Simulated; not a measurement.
## β-phase GaSe (model structure)

Method: r²SCAN+rVV10 (plane waves, PAW).

Cell: relaxed at this level.

For β-phase GaSe (model structure), the interlayer binding energy comes out as 15.1 meV/Å², the layer repeat distance is 8.058 Å and the gap between the layers comes out as 3.311 Å.

Computed values are for the static lattice.

Cost on a shared machine: very roughly 6 core-minutes.

A model structure was made by putting elements into a prototype or built by hand; here it ended with the formula and space group of a phase in our tables.

The program is a quantum-chemistry and plane-wave code.
